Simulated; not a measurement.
Consider Mg in the hcp (Mg type) structure (space group P6_3/mmc, No. 194).

Mg is modelled in the hexagonal space group P6₃/mmc (No. 194), the hcp (Mg type) structure, Pearson symbol hP2. Cell: a = 3.173 Å, b = 3.173 Å, c = 5.183 Å, α = 90.00°, β = 90.00°, γ = 120.00°. Mg on 2d is surrounded by 12 Mg at 3.173 Å (anticuboctahedral). (Neighbours: up to the widest gap in distance over summed covalent radii, below 1.35, at either atom.)

The other end (x = 1) is Ba in the hcp (Mg type) structure (space group P6_3/mmc, No. 194; known for Ba only under pressure): 66.23 Å³/atom, gap zero; at ambient pressure Ba is bcc.

The values are results of r2SCAN, without spin-orbit coupling, not measurements.

Base values:

Shortest interatomic distance: 3.173 Å

Modification: Ba replaces 33.3 % of the Mg, ordered in a cell of 6 atoms (starting symmetry Cmcm) and fully relaxed.

Tabulated Pauling electronegativity and covalent radius: Mg 1.31, 1.41 Å; Ba 0.89, 2.15 Å.

Starting cell:

```xyz
6
Lattice="0.0000 0.0000 -6.1164 -5.6171 -3.2430 0.0000 0.0000 6.4861 0.0000" Properties=species:S:1:pos:R:3 pbc="T T T"
Mg     0.0000     2.1620    -1.5291
Ba    -1.8724    -1.0810    -1.5291
Mg    -3.7447     2.1620    -1.5291
Mg    -3.7447    -2.1620    -4.5873
Ba     0.0000     4.3240    -4.5873
Mg    -1.8724     1.0810    -4.5873
```

Task: Predict the new shortest interatomic distance, mixing energy and deviation of the volume from the linear.

Result: The shortest interatomic distance stays nearly the same (3.173 Å → 3.159 Å, a difference no larger than a change of k-mesh or grid can cause); the mixing energy amounts to -0.04 eV/atom (to 0.01 eV only: unlike meshes or grids) (against hcp Ba, not the ambient bcc phase); the deviation of the volume from the linear (Vegard-type) interpolation comes out as -6.2 %.

These are small ordered cells, not random alloys; other orderings at the same x differ. Whether these cells are dynamically stable was not tested. Under x(Ba) = 0.333, 6 atoms, Cmcm the cell changed shape so far that it is another structure.
